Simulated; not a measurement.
A self-consistent single point of LaTaO4 (Cmc2_1, 12 atoms in the cell) with the unnamed code.

Method of the run: PBEsol, default PAW files made with PBE (plane waves; the unnamed code).

```yaml
crystal:
  lattice:
    - [1.96806, -7.38051, 0.00000]
    - [1.96806, 7.38051, 0.00000]
    - [0.00000, 0.00000, 5.63431]
  atoms:
    - { symbol: La, position: [0.83099, 0.16901, 0.17680] }
    - { symbol: La, position: [0.16901, 0.83099, 0.67680] }
    - { symbol: Ta, position: [0.58433, 0.41567, 0.20940] }
    - { symbol: Ta, position: [0.41567, 0.58433, 0.70940] }
    - { symbol: O, position: [0.69614, 0.30386, 0.41520] }
    - { symbol: O, position: [0.30386, 0.69614, 0.91520] }
    - { symbol: O, position: [0.66548, 0.33452, 0.94490] }
    - { symbol: O, position: [0.33452, 0.66548, 0.44490] }
    - { symbol: O, position: [0.53064, 0.46936, 0.55050] }
    - { symbol: O, position: [0.46936, 0.53064, 0.05050] }
    - { symbol: O, position: [0.08634, 0.91366, 0.25000] }
    - { symbol: O, position: [0.91366, 0.08634, 0.75000] }
```

Reference input (self-consistent single point, DFT, PBEsol, plane waves, default PAW files made with PBE): basis.ecutwfc = 420 eV; kpoints.mp_grid.grid = 6 6 4; hamiltonian.xc = pbesol; hamiltonian.pseudopotentials = {kind: paw} (the program's default PAW files); scf.occupations.method = fermi_dirac; scf.occupations.width = 0.1 eV. This run's input differs from it in these lines:

Unnamed-code input:
```diff
@@ -22,3 +22,4 @@
   mp_grid:
-    grid: [6, 6, 4]
+    grid: [5, 5, 4]
+    shift: [0.5, 0.5, 0.5]
 hamiltonian:
```

Output (repeated stretches shortened):

```
SCF iter   1: F=—  HF=-36441.285215 eV  |F-HF|=—  |Δ(HF+E_count)|=         —  Δρ=1.76e-2  dr2=4.46e-1  ethr=1.77e-3  ⟨swp⟩=4.5  Hψ=3945  notcnv=0
all-band conjugate gradients solve this SCF's bands
preconditioner: auto → Resta (q_TF=auto, 2.496 Å⁻¹)
SCF iter   2: F=—  HF=-36441.190066 eV  |F-HF|=—  |Δ(HF+E_count)|=   9.51e-2  Δρ=4.67e-3  dr2=2.26e-2  ethr=4.65e-4  ⟨swp⟩=3.0  Hψ=2289  notcnv=0  defer=3
   [... lines left out ...]
SCF iter   6: F=—  HF=-36441.186580 eV  |F-HF|=—  |Δ(HF+E_count)|=   6.32e-5  Δρ=6.49e-5  dr2=1.08e-5  ethr=4.11e-8  ⟨swp⟩=2.0  Hψ=1944  notcnv=0  defer=3
SCF iter   7: F=—  HF=-36441.186579 eV  |F-HF|=—  |Δ(HF+E_count)|=   1.19e-6  Δρ=2.84e-5  dr2=1.88e-6  ethr=1.12e-8  ⟨swp⟩=2.3  Hψ=1561  notcnv=0  defer=3
SCF iter   8: F=—  HF=-36441.186579 eV  |F-HF|=—  |Δ(HF+E_count)|=   1.81e-7  Δρ=1.32e-5  dr2=2.52e-7  ethr=1.95e-9  ⟨swp⟩=2.0  Hψ=1901  notcnv=0  defer=3
SCF iter   9: F=-36441.186579 eV  HF=-36441.186579 eV  |F-HF|=2.12e-8  |Δ(HF+E_count)|=   6.61e-9  Δρ=5.62e-6  dr2=4.99e-8  ethr=1.04e-10  ⟨swp⟩=9.2  Hψ=5064  notcnv=0
SCF 1 converged in 9 iterations: F = -36441.186579 eV  dr2 = 4.99e-8
Free energy (F): -36441.186579 eV
Internal energy: -36441.186579 eV  (E = F + TS)
E sigma→0 (E₀):  -36441.186579 eV
Entropy (-TS):   -0.000000 eV (-0.000 meV/atom)
Fermi energy:    11.233649 eV
--- Forces (eV/Å), atoms counted from 1 ---
  atom   1  La     0.00000000     0.47472357    -0.59067595
  atom   2  La     0.00000000    -0.47472357    -0.59067595
  atom   3  Ta     0.00000000    -0.59741446     0.47989982
  atom   4  Ta     0.00000000     0.59741446     0.47989982
  atom   5  O      0.00000000    -0.51456212     0.39003127
  atom   6  O      0.00000000     0.51456212     0.39003127
  atom   7  O      0.00000000     0.24323565    -0.11242585
  atom   8  O     -0.00000000    -0.24323565    -0.11242585
   [... lines left out ...]
  atom  12  O      0.00000000    -0.17429622    -0.28076257
--- Stress (GPa, compression-positive) ---
       -1.764422       0.000000       0.000000
        0.000000      -1.276666       0.000000
        0.000000       0.000000      -1.883300
  P = ⅓ Tr σ = -1.6415 GPa (-16.415 kbar)
  The stress holds the Pulay correction. Without it, at fixed plane waves, as pw.x and ABINIT print it: P = -2.2646 GPa
```

The run converged in 9 iterations. Against the reference run the free energy stays essentially unchanged (within 1 meV/atom), the pressure stays at -1.64 GPa, the largest force hardly changes (0.769 to 0.766 eV/Å) and the gap on the mesh goes from 3.507 to 3.547 eV.

The starting cell comes from a database of published, mostly measured structures (it also holds non-ambient and calculated ones), without a prior relaxation at this level. Its lattice was rescaled by a random factor within 2.5 % of one. Spin-orbit coupling is off. The unnamed code's pressure includes its estimate of the finite-basis (Pulay) stress. Without the estimate this run gives -2.26 GPa. The shifted mesh does not hold Γ, so a gap read on it misses any band edge there.

Cost on one core of a shared machine: roughly 30 s.
